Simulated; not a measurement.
Amorphous cells of Ga, In, O, Zn (some with H): the gap between the highest filled and lowest empty level at the zone centre, by PBE and by a single point of r2SCAN on the same geometry (PBE, scalar-relativistic without spin-orbit coupling (plane waves to 420 eV, PAW); r2SCAN at 500 eV). The networks come from melt-quench runs on the CHGNet potential at compositions and starting densities chosen by hand, with anions pushed apart in the CHGNet dynamics, and DFT then relaxed them. The cells are small and were quenched far faster than real films, so single cells scatter. Defect or tail levels can set these gaps. The rows are the first to finish with both values and no moments.

```json
[
 {"cell": "A (In15Ga15Zn15O60, 5.71 g/cm3)", "PBE gap x (eV)": "0.73", "r2SCAN gap y (eV)": "1.15"},
 {"cell": "B (In15Ga15Zn15O60, 5.49 g/cm3)", "PBE gap x (eV)": "0.76", "r2SCAN gap y (eV)": "1.19"},
 {"cell": "C (In9Ga9Zn9O36, 5.90 g/cm3)", "PBE gap x (eV)": "0.98", "r2SCAN gap y (eV)": "withheld"},
 {"cell": "D (In18Ga18Zn18O70, 5.91 g/cm3)", "PBE gap x (eV)": "1.39", "r2SCAN gap y (eV)": "1.47"},
 {"cell": "E (In9Ga9Zn9O35H2, 5.89 g/cm3)", "PBE gap x (eV)": "1.58", "r2SCAN gap y (eV)": "1.72"},
 {"cell": "F (In9Ga9Zn9O36H4, 5.76 g/cm3)", "PBE gap x (eV)": "1.82", "r2SCAN gap y (eV)": "1.93"},
 {"cell": "G (In9Ga9Zn9O36H2, 5.83 g/cm3)", "PBE gap x (eV)": "2.64", "r2SCAN gap y (eV)": "2.69"}
]
```

Problem. Fit a straight line through the 6 full rows and predict the withheld value for C (In9Ga9Zn9O36, 5.90 g/cm3).

Solution. Means: x = 1.487, y = 1.692. Slope = Σ(Δx Δy) / Σ(Δx²) = 2.029 / 2.56 = 0.793; the r.m.s. residual is 0.081. Prediction: 1.692 + 0.793 × (0.98 − 1.487) = 1.29. The run gave 1.45, 0.16 above the line.
